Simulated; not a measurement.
MgS (rock salt), {100} plane, cut in the gap of 2.62 Å between MgS and MgS layers, slip along 1/2<110>. One fault in a tilted cell, atoms relaxed along the normal alone, height held. The relaxation kept the symmetry of its start, so a lower minimum of less symmetry isn't excluded. Γ-centred 7×7×2 mesh, Fermi-Dirac smearing of 0.05 eV. On the geometry relaxed with PBE (plane waves, PAW), PBE's highest fault energy of the shifts 1/6, 1/3, 1/2 and 2/3 is 1.06 J/m². No spin-orbit coupling.

Task: What does r2SCAN give on the same geometry, and which way does PBE differ? What does the single point cost against one with a GGA (PBEsol)?

Result: 1.14 J/m²: PBE lies below it by 7 %. The others differ from it by -14 % (LDA), -10 % (PBEsol). A single point costs under twice PBEsol's. r2SCAN is a yardstick, not the exact value, and runs at PBE's lattice, where the bulk stands at -4.3 GPa in LDA, -2.0 GPa in PBEsol, -1.2 GPa in r2SCAN.
